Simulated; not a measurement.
Substrate model: alpha-Al2O3(0001), fully hydroxylated, (sqrt3 x sqrt3)R30 cell, 3 oxygen layers, lowest OH layer fixed; cell 8.3 x 8.3 Å at 120°; about 4 Å thick over the host's atoms, 18 atoms held. Method: PBE-D3(BJ) (plane waves to 420 eV, PAW). Sampling: 1x1x1 k points. The slab states were run without spin polarisation. A thicker slab, a larger cell or a denser mesh can move such energies by a tenth of an eV or more. All energies are electronic energies at 0 K, without vibrations. Each state was relaxed from one prepared geometry.

One H2O a cell is brought to the surface left by an earlier step (BDMAS exchanges a ligand with a surface O-H group and HNMe2 forms), after HNMe2 has left. Relaxed result near the molecule:

```csv
atom,x (Å),y (Å),z (Å)
O(0),-6.406,5.424,6.170
O(1),-1.689,2.813,6.217
O(2),-4.094,6.969,6.175
O(3),-3.904,4.241,6.295
O(4),-6.322,8.309,6.167
O(5),-1.562,0.042,6.169
O(6),-1.601,5.425,6.162
O(7),-4.015,1.272,6.168
O(8),-6.468,2.791,6.224
Al(9),-2.425,1.385,5.287
Al(10),-4.806,5.537,5.308
H(48),-6.243,5.131,7.100
H(49),-0.706,2.798,6.166
H(50),-3.117,6.986,6.218
H(52),-5.900,8.495,7.016
H(53),-1.411,0.323,7.097
H(54),-1.589,5.019,7.041
H(55),-4.537,2.094,6.156
H(56),-6.940,2.918,7.058
Si(a0),-3.901,4.074,7.924
N(a10),-5.288,4.807,8.705
C(a11),-6.020,3.976,9.669
H(a12),-7.032,4.378,9.804
H(a13),-6.097,2.944,9.302
H(a14),-5.521,3.943,10.656
C(a15),-5.183,6.200,9.156
H(a16),-6.189,6.619,9.301
H(a17),-4.638,6.279,10.115
H(a18),-4.663,6.794,8.395
H(a19),-3.984,2.644,8.322
H(a20),-2.649,4.678,8.501
O(b0),-1.533,1.431,8.608
H(b1),-1.615,2.106,7.885
H(b2),-2.459,1.292,8.868
```

### Question
What is the adsorption energy against the free H2O and the slab before, and how much of it is dispersion?

### Answer
-0.61 eV (negative: bound); the D3 term gives -0.22 eV of it. Its closest contacts to the rest of the cell: H(b1)...O(1) 1.81 Å, O(b0)...H(53) 1.88 Å, H(b1)...H(53) 1.96 Å.

Here BDMAS is SiH2(NMe2)2; HNMe2 is dimethylamine.
